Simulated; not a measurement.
TiAl2 (Cmmm), PBEsol, DFPT electron-phonon coupling, linearised Boltzmann equation. Phonon-limited resistivity 13.6 μΩ·cm at 300 K along x (a = (1.95, -6.03, 0.00) Å; b = (1.95, 6.03, 0.00) Å; c = (0.00, 0.00, 3.97) Å), 19.1 μΩ·cm at 400 K, current-weighted mean free path 11.3 nm.

Q: What is the classical skin depth at 100 GHz (nonmagnetic, μ₀ = 1.257×10⁻⁶ H/m)?

A: δ = √(ρ/(π f μ₀)) = 587 nm.

Q: What temperature coefficient of resistance follows, and how does it compare with 1/T?

A: (ρ₄₀₀ − ρ₃₀₀)/(100 K × ρ₃₀₀) = 4.04×10⁻³ K⁻¹, against 1/T = 3.33×10⁻³ K⁻¹ for a resistivity proportional to T. It lies higher because phonons are still being populated at 300 K; impurities would add a constant and lower it.

Q: Estimate the resistivity of a 80 nm square wire with diffuse walls from ρ ≈ ρ₀(1 + 3ℓ/4d).

A: 1 + 0.75 × 11.3/80 = 1.11, so ρ ≈ 15.0 μΩ·cm and a line 1 μm long has 23.5 Ω. The formula is the free-electron limit for d well above ℓ; grain boundaries add to it.

A metal at this level (no band gap). Only scattering by harmonic phonons is included (no impurities, grain boundaries, electron-electron scattering or thermal expansion). Spin-orbit coupling is left out. Halving the electron mesh (24x24x20) moves the resistivity by up to 8 % at 300 K, the mean free path by up to 4 %. Smearing 0.20 eV; phonons on a 4x4x4 q mesh, which this run doesn't test.

Formula and space group known from diffraction (Crystallography Open Database), not checked to be the room-temperature form: TiAl2 (Cmmm).
